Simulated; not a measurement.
# OH on the 1x1 (101) surface of tetragonal ZrO2 (a metastable polymorph) (cut with top plane O), one in a 2x1 cell, started at the site 'over O at depth 1.5 Å'

The numbers are results of PBE (plane waves to 420 eV, PAW), not measurements.

Slab: 38 atoms, 7.6 Å thick at the start under the adsorbate (thin: gaps and levels are the slab's own); k 3x3x1, smearing 0.01 eV, dipole-corrected; 16 atoms held, the rest relaxed; no symmetry held; spin-polarised, ending with about 1.0 μB a cell; orders that need a larger cell were not tried, no spin-orbit, no U, no dispersion correction. At the end it is bonded to Zr. In PBE it is, or lies within 0.03 eV of, the lowest of the starts that converged.

| Item | Result |
|---|---|
| adsorption energy against H2O(g) − ½ H2(g) | 1.42 eV |
| change of the step from the bottom to the top vacuum level, against the clean slab | -0.12 eV |
| energy released by relaxation | 1.63 eV |
| height of the binding atom over the mean of the host atoms within 0.3 Å of the top one | 106.4 pm |
| magnetic moment of the cell | 1.00 μB |
| nearest host atoms of the binding atom | Zr at 2.08 Å, O at 2.31 Å, O at 2.94 Å |
| largest move of a host atom | 0.55 Å |
| note | in the relaxation the adsorbate left its starting site by 1.6 Å |
| cost | roughly 27 core-minutes |

A negative adsorption energy means that the adsorbate is more stable on the surface than in its reference.
